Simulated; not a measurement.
The slab is alpha-Al2O3(0001), fully hydroxylated, (sqrt3 x sqrt3)R30 cell, 3 oxygen layers, lowest OH layer fixed; cell 8.3 x 8.3 Å at 120°; about 4 Å thick over the host's atoms, 18 atoms held. Calculation: PBE-D3(BJ) (plane waves to 420 eV, PAW). k mesh 1 x 1 x 1. The slab states were run without spin polarisation. No spin-orbit coupling. Slab thickness, cell and mesh are as stated and are not converged limits. Energies are static: no zero-point or thermal part. Each state was relaxed from one prepared geometry.

One HBr a cell is brought to H2O placed on the surface. Relaxed result near the molecule:

```csv
atom,x (Å),y (Å),z (Å)
O(0),-6.370,5.329,6.177
O(3),-3.937,4.096,6.133
O(5),-8.688,4.220,6.235
O(6),-1.649,5.396,6.142
O(7),-4.007,1.283,6.185
O(8),-6.728,2.679,6.558
Al(11),-7.218,1.295,5.297
Al(12),-7.198,4.213,4.892
H(48),-6.245,5.040,7.100
H(51),-3.581,4.234,7.054
H(52),-6.003,0.078,7.066
H(53),-8.465,4.730,7.033
H(54),-1.751,5.077,7.077
H(55),-4.319,2.209,6.202
H(56),-7.646,2.920,6.849
O(v0),-5.688,3.817,8.558
H(v1),-6.114,2.967,7.333
H(v2),-6.084,3.588,9.415
Br(a0),-2.722,4.617,9.048
H(a1),-4.714,4.050,8.765
```

**Question.** What is the energy change on arrival against the free HBr and the slab before, and how much of it is dispersion?

**Answer.** -0.63 eV (negative: bound); the D3 term gives -0.27 eV of it. Bonds to the surface: O(v0)-H(a1) 1.02 Å. A bond of the molecule or of the site has already stretched, broken or formed on arrival.
